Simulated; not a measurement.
## What Li interstitial (started 1.67 Å from the nearest host atom), symmetric start does to PbTiO3

Consider a 10-atom supercell of PbTiO$_{3}$ in the cubic perovskite structure (space group Pm-3m, No. 221; a = 3.935 Å) at its relaxed geometry.

Now apply this change: one Li atom is added in an open site, starting 1.67 Å from the nearest host atom, atoms relaxed at fixed cell.

Level of theory: r2SCAN, PAW, 500 eV (no spin-orbit coupling). k-mesh 6×6×6 (Γ-centred); smearing 0.01 eV (Fermi–Dirac).

```json
[
 {"quantity": "pressure", "base": "0.0 GPa", "changed": "14.8 GPa", "shift": "+14.8 GPa"},
 {"quantity": "largest displacement of a host atom from its site in the perfect cell", "base": "–", "changed": "0.49 Å", "shift": "–"},
 {"quantity": "final site of the added atom", "base": "–", "changed": "4 O at 1.83–2.03 Å (square planar)", "shift": "–"}
]
```

Final structure:

```xyz
11
Lattice="3.9350 -3.9350 0.0000 0.0000 3.9350 -3.9350 0.0000 3.9350 3.9350" Properties=species:S:1:pos:R:3 pbc="T T T"
Pb     0.0000    -0.3726    -0.2621
Pb     0.0000     4.2481    -0.2623
Ti     2.0557     1.9377     1.9912
Ti     1.8794     1.9377    -1.9438
O      0.0000     1.9379     2.0569
O      0.0000     5.8723     2.1304
O      2.0038     1.9377     0.0579
O      1.9312     1.9377     3.9929
O      1.9672    -0.0298     2.0738
O      1.9679     3.9052     2.0738
Li     0.0000     1.9378     0.2242
```

Cost of the whole job for the changed cell (relaxation, final SCF and bands): around 40 core-minutes (rough).

The magnetic state is the one reached from the starting moments; the real material's order can differ, and small cells can't hold many antiferromagnetic ones. In so small a cell the defect repeats every few ångströms: this is an ordered compound, not a dilute defect. A case with no gap was solved on a k-mesh chosen for an insulator, which is coarse for it. The defect started on the symmetric site and kept its symmetry, so it may sit on a saddle. Seeded moments were not kept for Li interstitial (started 1.67 Å from the nearest host atom). No Hubbard U is applied, and correlation can decide whether such a compound is a metal. Spin-polarised in the final run: Li interstitial (started 1.67 Å from the nearest host atom); the other runs are not. Many cubic perovskites are stable only at high temperature; tilts and polar distortions were not tested. The defect cell is spin-polarised and ends with 1.0 μB. This is not the structure that PbTiO3 has at room temperature and ambient pressure.
